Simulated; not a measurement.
**A computed series for MgS: response to strain**

Start from MgS in the rock salt structure (space group Fm-3m, No. 225).

```
MgS
1.0
    0.00000     2.61484     2.61484
    2.61484     0.00000     2.61484
    2.61484     2.61484     0.00000
Mg S
1 1
Direct
  0.00000   0.00000   0.00000
  0.50000   0.50000   0.50000
```

Cartesian axes are those of the cell as printed.

Strains are applied to the cell and any free atomic positions relax; under biaxial strain the out-of-plane vector relaxes too.

The values are results of PBE, no spin-orbit coupling, not measurements.

Notes on the quantities. energy relative to the base: free energy F; pressure: mean of the normal stresses, compression positive.

| change | energy relative to the base | pressure | band gap |
|---|---|---|---|
| base | 0 meV/atom | 0.00 GPa | 2.76 eV |
| biaxial strain −2.50 %, plane normal [001], relaxed out of plane | +12 meV/atom | 3.06 GPa | 2.67 eV |
| biaxial strain −2.00 %, plane normal [001], relaxed out of plane | +7.5 meV/atom | 2.37 GPa | 2.68 eV |
| biaxial strain −1.50 %, plane normal [001], relaxed out of plane | +4.2 meV/atom | 1.72 GPa | 2.70 eV |
| biaxial strain −1.00 %, plane normal [001], relaxed out of plane | +1.8 meV/atom | 1.11 GPa | 2.72 eV |
| biaxial strain −0.50 %, plane normal [001], relaxed out of plane | +0.4 meV/atom | 0.54 GPa | 2.74 eV |
| biaxial strain +1.00 %, plane normal [001], relaxed out of plane | +1.7 meV/atom | -0.97 GPa | 2.66 eV |
| biaxial strain +1.50 %, plane normal [001], relaxed out of plane | ? | ? | ? |
| biaxial strain +2.50 %, plane normal [001], relaxed out of plane | +9.8 meV/atom | -2.19 GPa | 2.52 eV |
| biaxial strain +3.00 %, plane normal [001], relaxed out of plane | +14 meV/atom | -2.55 GPa | 2.48 eV |

### Question
Complete the table.

### Answer

- biaxial strain +1.50 %, plane normal [001], relaxed out of plane, energy relative to the base: +3.7 meV/atom
- biaxial strain +1.50 %, plane normal [001], relaxed out of plane, pressure: -1.40 GPa
- biaxial strain +1.50 %, plane normal [001], relaxed out of plane, band gap: 2.61 eV

Stability against distortions was not tested.
